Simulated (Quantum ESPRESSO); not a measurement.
Input and output of a zone-centre phonon calculation for YB2 (P6/mmm, 3 atoms in the cell) (Quantum ESPRESSO).

Method of the run: LDA (PZ), GBRV 1.5 ultrasoft (LDA) pseudopotentials (plane waves; Quantum ESPRESSO).

```
CELL_PARAMETERS angstrom
      3.31734     0.00000     0.00000
     -1.65867     2.87290     0.00000
      0.00000     0.00000     3.88181
ATOMIC_POSITIONS crystal
  Y  0.00000 0.00000 0.00000
  B  0.33333 0.66667 0.50000
  B  0.66667 0.33333 0.50000
```

Reference input (self-consistent single point, DFT, LDA (PZ), plane waves, GBRV 1.5 ultrasoft (LDA) pseudopotentials): ecutwfc = 40 Ry; ecutrho = 320 Ry; occupations = smearing; smearing = fd; degauss = 0.0073499 Ry; potentials = {Y: y_lda_v1.4.uspp.F.UPF, B: b_lda_v1.4.uspp.F.UPF}; K_POINTS = automatic 9 9 8 0 0 0; conv_thr = 1e-10 Ry; mixing_beta = 0.4. This run's input differs from it in these lines:

```diff
@@ -19,3 +19,3 @@
 &electrons
-   conv_thr = 1.0d-10,
+   conv_thr = 7.3e-09,
    mixing_beta = 0.4,
```

Step 2 (ph.x):

```fortran
phonons at the zone centre
&inputph
   prefix = 'YB2',
   outdir = './tmp',
   tr2_ph = 1.0d-14,
   fildyn = 'dyn.G',
/
0.0 0.0 0.0
```

Step 3 (dynmat.x):

```fortran
&input
   fildyn = 'dyn.G',
   asr = 'simple',
/
```

The program printed (abridged):

Output of step 1:

```
     Self-consistent Calculation

     iteration #  1     ecut=    40.00 Ry     beta= 0.40

     total energy              =    -105.67293369 Ry
     estimated scf accuracy    <       0.22808135 Ry

     iteration #  2     ecut=    40.00 Ry     beta= 0.40

     total energy              =    -105.72140158 Ry
     estimated scf accuracy    <       0.00492886 Ry

     iteration #  3     ecut=    40.00 Ry     beta= 0.40

     total energy              =    -105.72266488 Ry
     estimated scf accuracy    <       0.00177264 Ry

   [... 3 blocks of this kind left out ...]

     iteration #  7     ecut=    40.00 Ry     beta= 0.40

     total energy              =    -105.72300579 Ry
     estimated scf accuracy    <       0.00000053 Ry

     iteration #  8     ecut=    40.00 Ry     beta= 0.40
     End of self-consistent calculation

     the Fermi energy is    11.6468 ev

!    total energy              =    -105.72300589 Ry
     estimated scf accuracy    <          5.0E-09 Ry
     smearing contrib. (-TS)   =      -0.00242376 Ry
     internal energy E=F+TS    =    -105.72058213 Ry

     convergence has been achieved in   8 iterations

     Forces acting on atoms (cartesian axes, Ry/au):

     atom    1 type  1   force =     0.00000000    0.00000000   -0.00000000
   [... zero for the other atoms too ...]

     Total force =     0.000000     Total SCF correction =     0.000000

          total   stress  (Ry/bohr**3)                   (kbar)     P=     -101.44
  -0.00069467  -0.00000000   0.00000000         -102.19       -0.00        0.00
  -0.00000000  -0.00069467  -0.00000000           -0.00     -102.19       -0.00
   0.00000000   0.00000000  -0.00067941            0.00        0.00      -99.94

   JOB DONE.
```

Output of step 2:

```
     Reading xml data from directory:

     ./tmp/YB2.save/

     G-vector sticks info
     --------------------
     sticks:   dense  smooth     PW     G-vecs:    dense   smooth      PW
     Sum         859     433    139                24167     8573    1499

     Reading collected, re-writing distributed wavefunctions in ./tmp/

     Number and degeneracy of irreps per q-point
       N         xq(1)         xq(2)         xq(3)   N irreps
       1   0.000000000   0.000000000   0.000000000       6
        1   2   1   1   2   2

     Calculation of q =    0.0000000   0.0000000   0.0000000

     phonons at the zone centre

     bravais-lattice index     =            0
     lattice parameter (alat)  =       6.2689  a.u.
     unit-cell volume          =     249.6564 (a.u.)^3
   [... lines left out ...]

     Mode symmetry, D_6h(6/mmm) point group:

     Atomic displacements:
     There are    6 irreducible representations

     Representation     1      1 modes -  To be done

     Representation     2      2 modes -  To be done

     Representation     3      1 modes -  To be done

     Representation     4      1 modes -  To be done

     Representation     5      2 modes -  To be done

     Representation     6      2 modes -  To be done

     Alpha used in Ewald sum =   2.8000
     Representation #   1 mode #   1

     Self-consistent Calculation

      iter #   1   av.it.:   4.2
      thresh= 1.000E-02 alpha_mix =  0.700 |ddv_scf|^2 =  6.781E-08

      iter #   2   av.it.:   9.8
      thresh= 2.604E-05 alpha_mix =  0.700 |ddv_scf|^2 =  3.013E-09

   [... 2 blocks of this kind left out ...]

      iter #   5   av.it.:  10.6
      thresh= 1.873E-08 alpha_mix =  0.700 |ddv_scf|^2 =  4.826E-17
     End of self-consistent calculation

     Convergence has been achieved

     Representation #   2 modes #   2   3

     Self-consistent Calculation

      iter #   1   av.it.:   4.8
      thresh= 1.000E-02 alpha_mix =  0.700 |ddv_scf|^2 =  1.191E-07

      iter #   2   av.it.:  11.4
      thresh= 3.451E-05 alpha_mix =  0.700 |ddv_scf|^2 =  2.852E-09

   [... 2 blocks of this kind left out ...]

      iter #   5   av.it.:  12.0
      thresh= 2.970E-08 alpha_mix =  0.700 |ddv_scf|^2 =  1.067E-15

     End of self-consistent calculation

     Convergence has been achieved

   [... 3 blocks of this kind left out ...]

     Representation #   6 modes #   8   9

     Self-consistent Calculation

      iter #   1   av.it.:   7.0
      thresh= 1.000E-02 alpha_mix =  0.700 |ddv_scf|^2 =  1.471E-06

      iter #   2   av.it.:  12.0
   [... lines left out ...]
 **************************************************************************

     Mode symmetry, D_6h(6/mmm) point group:

     freq (   1-   2) =        -11.2  [cm-1]   --> E_1u            I
     freq (   3-   3) =         -8.2  [cm-1]   --> A_2u            I
     freq (   4-   4) =        332.6  [cm-1]   --> A_2u            I
     freq (   5-   6) =        334.5  [cm-1]   --> E_1u            I
     freq (   7-   7) =        580.1  [cm-1]   --> B_1g
     freq (   8-   9) =        594.2  [cm-1]   --> E_2g            R
   JOB DONE.
```

Output of step 3:

```
     diagonalizing the dynamical matrix ...

 q =      0.00000000     0.00000000     0.00000000
 **************************************************************************
     freq (    1) =      -0.000000 [THz] =      -0.000011 [cm-1]
 ( -0.021437   0.000000    -0.002409   0.000000     0.576947   0.000000   )
 ( -0.021437   0.000000    -0.002409   0.000000     0.576947   0.000000   )
 ( -0.021437   0.000000    -0.002409   0.000000     0.576947   0.000000   )
     freq (    2) =       0.000000 [THz] =       0.000003 [cm-1]
 ( -0.013088   0.000000     0.577199   0.000000     0.001923   0.000000   )
 ( -0.013088   0.000000     0.577199   0.000000     0.001923   0.000000   )
 ( -0.013088   0.000000     0.577199   0.000000     0.001923   0.000000   )
     freq (    3) =       0.000000 [THz] =       0.000006 [cm-1]
 ( -0.576804   0.000000    -0.013008   0.000000    -0.021486   0.000000   )
 ( -0.576804   0.000000    -0.013008   0.000000    -0.021486   0.000000   )
 ( -0.576804   0.000000    -0.013008   0.000000    -0.021486   0.000000   )
   [... modes 4 to 7 left out ...]
     freq (    8) =      17.818118 [THz] =     594.348447 [cm-1]
 (  0.000000   0.000000    -0.000000   0.000000    -0.000000   0.000000   )
 ( -0.665620   0.000000    -0.238641   0.000000     0.000000   0.000000   )
 (  0.665620   0.000000     0.238641   0.000000     0.000000   0.000000   )
     freq (    9) =      17.818118 [THz] =     594.348447 [cm-1]
 ( -0.000000   0.000000     0.000000   0.000000     0.000000   0.000000   )
 ( -0.238641   0.000000     0.665620   0.000000     0.000000   0.000000   )
 (  0.238641   0.000000    -0.665620   0.000000    -0.000000   0.000000   )
 **************************************************************************

     Polarizability (A^3 units)
     multiply by 1.000000 for Clausius-Mossotti correction
         0.000000    0.000000    0.000000
         0.000000    0.000000    0.000000
         0.000000    0.000000    0.000000

     IR activities are in (D/A)^2/amu units

# mode   [cm-1]    [THz]      IR
    1     -0.00   -0.0000    0.0000
    2      0.00    0.0000    0.0000
    3      0.00    0.0000    0.0000
   [... 6 lines left out ...]

   JOB DONE.
```

The run converged in 8 iterations. 

Summary of the result:
| Quantity | Result |
|---|---|
| Free energy E − TS | -1438.4348 eV |
| Fermi level (on the code's own zero) | 11.65 eV |
| Zone-centre frequencies (cm⁻¹; negative means imaginary) | 0, 0, 0, 333, 335, 335, 580, 594, 594 |

The starting cell comes from a database of computed structures (which also holds hypothetical and non-ambient phases and stackings), without a prior relaxation at this level. Its lattice was rescaled by up to half a per cent.
